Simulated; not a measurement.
# A constructed model of the (111) surface of fcc Ni, ferromagnetic, a layer of Cr in place of the third plane (bottom of the slab: a bare face, its two planes held)

Method: PBE (plane waves to 420 eV, PAW).

Slab: 6 atoms, 10.3 Å thick at the start (thin: gaps and levels are the slab's own); k 17x17x1, smearing 0.1 eV, dipole-corrected; 2 atoms held, the rest relaxed; start symmetry kept, larger cells not searched; spin-polarised; Cr was started parallel to Ni and ended with almost no moment; a start with Cr antiparallel and orders that need a larger cell are not covered here, no spin-orbit, no U. In PBE it lies 0.07 eV a 1x1 cell over the lowest computed structure of the same composition (a layer of Cr in place of the second plane).

```
Quantity                                                      Result
-----------------------------  -------------------------------------
work function of the top face                                5.14 eV
energy released by relaxation                               0.039 eV
magnetic moment of the cell                                  2.29 μB
cost                           about 4 core-minutes (a rough figure)
```
